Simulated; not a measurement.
System: AlB2-type AlB2. Method: r²SCAN (PAW).

Numerical settings: plane-wave cutoff 600 eV, 24×24×20 k mesh (along the axes of the cell as run), Fermi–Dirac smearing of a width set by the program, scalar-relativistic PAW data made under PBE.

Computed at the level's own relaxed cell.

Hill averages of the elastic tensor: K = 193.3 GPa, G = 121.9 GPa. Volume 8.455 Å³/atom, mean atomic mass 16.201 u.

### Question
Work out the density, the sound velocities of a polycrystal and the elastic Debye temperature, and Pugh's ratio at this level.

### Answer
ρ = 1.66054 × 16.201/8.455 = 3.182 g/cm³. v_l = √[(K + 4G/3)/ρ] = 10.575 km/s and v_t = √(G/ρ) = 6.189 km/s. The mean follows from 3/v_m³ = 1/v_l³ + 2/v_t³: v_m = 6.863 km/s. Θ_D = (ħ/k_B) v_m (6π²/V)^(1/3) = 76.38 K Å s/km × 6.863 × 1.9133 Å⁻¹ = 1003 K, counting all atoms of the cell. K/G = 1.59, to be set beside Pugh's rough bound of 1.75 between brittle and ductile metals.
